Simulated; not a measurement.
Start from SiC in the wurtzite structure (space group P6_3mc, No. 186; a = 3.0920 Å, c = 5.0743 Å). Axes: x lies along a and z along c of the hexagonal cell.

Structures relaxed with Kohn–Sham DFT with the PBE functional, run with PAW and 420 eV plane waves, no SOC.

Base:

Simulated powder pattern, Cu Kα1, λ = 1.54056 Å (kinematic, ideal powder, no thermal factors, no anomalous dispersion; the 14 strongest lines at most, above 2 %, up to 2θ = 90°):

```
2θ (°)  I/Imax (%)    hkl
------  ----------  -----
33.44           74  (100)
35.35           51  (002)
37.96          100  (101)
49.45           27  (102)
59.77           46  (110)
65.18           47  (103)
70.25          6.9  (200)
71.39           35  (112)
73.03           16  (201)
74.78          2.5  (004)
81.16          6.2  (202)
84.43          2.8  (104)
```

After one change:

Simulated powder pattern, Cu Kα1, λ = 1.54056 Å (kinematic, ideal powder, no thermal factors, no anomalous dispersion; the 14 strongest lines at most, above 2 %, up to 2θ = 90°):

```
2θ (°)  I/Imax (%)
------  ----------
32.33           75
34.17           51
36.69          100
47.75           28
57.65           47
62.83           48
67.66          7.1
68.75           36
70.31           16
71.97          2.5
78.03          6.3
81.11          2.8
```

Task: Which of these changes matches the shifts?
(A) biaxial strain −2.03 %, plane normal [001]
(B) isotropic strain −5.79 %
(C) tensor shear ε_xy = +3.95 %
(D) isotropic strain +3.34 %

Result: D, isotropic strain +3.34 %. Its volume per atom is 11.59 Å³ against 10.50 Å³, and its space group is P6_3mc (No. 186).

Whether these cells are dynamically stable was not tested.
